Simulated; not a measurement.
Time series of an NVE run of composition TiSi, cell Ti24Si24, brought to this temperature after a much hotter stage [in the run: it was liquid; density 3.65 g/cm³]. These are PBE (plane waves, PAW) values and carry that method's errors. Free energies are counted from the first row's. On the run's last frame a denser k-mesh moved the forces by 0.007 eV/Å rms, the static pressure by 0.00 GPa and the free energy by 0 meV/atom, which is about how far such values are converged in the k-mesh.

```tsv
t (fs)	F − F0 (eV)	E_kin (eV)	P (GPa)
0.0	0.000	11.148	1.34
78.0	-1.956	13.098	-0.75
156.0	-1.824	12.968	-0.56
234.0	-2.182	13.321	-0.40
312.0	-3.158	14.300	-0.63
390.0	-1.935	13.075	-0.64
468.0	-3.444	14.586	-1.82
546.0	-1.890	13.028	-0.66
624.0	-1.557	12.702	-0.96
702.0	-2.786	13.922	1.06
780.0	-3.741	14.876	0.48
858.0	-1.698	12.846	0.50
936.0	-1.386	12.529	0.62
1014.0	-2.697	13.836	0.75
1092.0	-4.537	15.678	0.21
1170.0	-2.071	13.214	0.88
1248.0	-2.041	13.179	0.17
1326.0	-1.575	12.719	1.48
1404.0	-2.599	13.744	0.30
1482.0	-2.108	13.252	0.18
1560.0	-2.384	13.525	-0.13
1638.0	-1.961	13.107	0.20
1716.0	-2.354	13.498	1.39
1794.0	-2.752	13.896	0.88
1872.0	-2.306	13.449	-0.23
1950.0	-0.600	11.745	-0.01
2028.0	-1.492	12.639	0.16
2106.0	-2.313	13.458	0.48
2184.0	-4.143	15.280	-1.44
2262.0	-3.387	14.527	-0.56
2340.0	-2.074	13.214	0.20
2418.0	-2.955	14.098	-0.58
2496.0	-3.531	14.676	-0.64
2574.0	-1.613	12.758	-1.09
2652.0	-1.494	12.639	0.25
2730.0	-2.011	13.157	-0.73
2808.0	-3.351	14.496	-0.11
2886.0	-1.191	12.334	0.36
2964.0	-2.506	13.645	-0.94
3042.0	0.159	10.990	-0.05
3120.0	-2.733	13.875	-0.65
3198.0	1.023	10.125	0.40
3276.0	-2.968	14.109	-0.36
3354.0	-2.396	13.534	-0.70
3432.0	-3.422	14.563	-1.57
3510.0	-0.775	11.926	0.62
3588.0	-2.903	14.046	-0.28
3666.0	-2.398	13.538	-0.08
3744.0	-1.645	12.783	0.90
3822.0	-3.731	14.871	0.32
3900.0	-2.142	13.287	0.02
3978.0	-2.404	13.549	-0.96
4056.0	-2.223	13.367	0.44
4134.0	-0.510	11.662	-0.51
4212.0	-3.768	14.907	-1.54
4290.0	-2.413	13.553	-0.90
4368.0	-0.467	11.616	0.72
4446.0	-1.236	12.382	-0.84
4524.0	-2.864	14.007	-1.91
4602.0	-1.284	12.430	-0.92
4680.0	-2.359	13.500	-0.38
4758.0	-2.523	13.668	-1.31
4836.0	-2.258	13.398	-1.11
4914.0	-2.982	14.123	-0.18
4992.0	-2.380	13.521	-0.39
5070.0	-1.366	12.509	-0.59
5148.0	-2.270	13.414	0.81
5226.0	-0.973	12.115	1.84
5304.0	-2.697	13.839	-0.05
5382.0	-2.834	13.978	-1.19
5460.0	-0.871	12.011	0.52
```

Problem. Estimate the mean temperature and pressure of the run and judge its energy conservation.

Solution. With 3N − 3 = 141 degrees of freedom, T = 2⟨E_kin⟩/((3N − 3)k_B) = 2143 ± 15 K over all steps (the printed rows are a sparse sample of them, and their mean kinetic energy gives a somewhat higher temperature); mean pressure 0.03 ± 0.11 GPa; F + E_kin drifts by 0.01 meV/atom per ps, negligible against the kinetic energy.
